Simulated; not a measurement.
Consider the following.

End structure of a Al slab with (111) faces (8 atoms a cell, 8 planes), at the in-plane lattice given:

```
CELL_PARAMETERS angstrom
      2.85671     0.00000     0.00000
      1.42836     2.47398     0.00000
      0.00000     0.00000    38.00000
ATOMIC_POSITIONS crystal
  Al 0.66667 0.66667 0.21491
  Al 0.00000 0.00000 0.27570
  Al 0.33333 0.33333 0.33544
  Al 0.66667 0.66667 0.39537
  Al 0.00000 0.00000 0.45535
  Al 0.33333 0.33333 0.51529
  Al 0.66667 0.66667 0.57502
  Al 0.00000 0.00000 0.63581
```

Set-up: 8 atoms; mesh 12x12x1; 0.1 eV smearing; dipole correction on; all atoms relaxed; held to the start's symmetry, so lower structures may exist; no spin, no spin-orbit, no U.

Problem. Give the work function of the top face at the level PBE with D3(BJ) dispersion.

Solution. 4.09 eV
